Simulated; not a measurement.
```
CELL_PARAMETERS angstrom
     17.50000     0.00000     0.00000
      0.00000    17.00000     0.00000
      0.00000     0.00000     4.71807
ATOMIC_POSITIONS crystal
  Au 0.66478 0.58169 0.50000
  Au 0.68289 0.50000 0.00000
  Au 0.54070 0.68355 0.50000
  Au 0.61403 0.64720 0.00000
  Au 0.38597 0.64720 0.50000
  Au 0.45930 0.68355 0.00000
  Au 0.31711 0.50000 0.50000
  Au 0.33522 0.58169 0.00000
  Au 0.38597 0.35280 0.50000
  Au 0.33522 0.41831 0.00000
  Au 0.54070 0.31645 0.50000
  Au 0.45930 0.31645 0.00000
  Au 0.66478 0.41831 0.50000
  Au 0.61403 0.35280 0.00000
```

The numbers are results of PBE (plane waves to 420 eV, PAW), not measurements. Mesh 1×1×14. No spin polarisation. Periodic along z alone, with about 11 Å of vacuum beside it. A model structure. Only distortions within the start's symmetry and period were free. Values not marked SOC lack spin–orbit coupling. Buckling under compression is shut out by symmetry and the short period.

Q: Say what this body is, and give its properties.

A: (7,0) gold nanotube. A hypothetical model, rolled from the flat sheet.
| Quantity | Result |
|---|---|
| mean diameter | 6.40 Å |
| energy over the flat sheet | +165 meV/atom |
| PBE gap | none (under 0.01 eV) |
| crossings of the Fermi level between Γ and the zone edge (49 points) | 7, each for both spins (ideal conductance 7 × 2e²/h) |
| work function (PBE) | 5.35 eV |
| axial stiffness dF/dε | 93 nN |
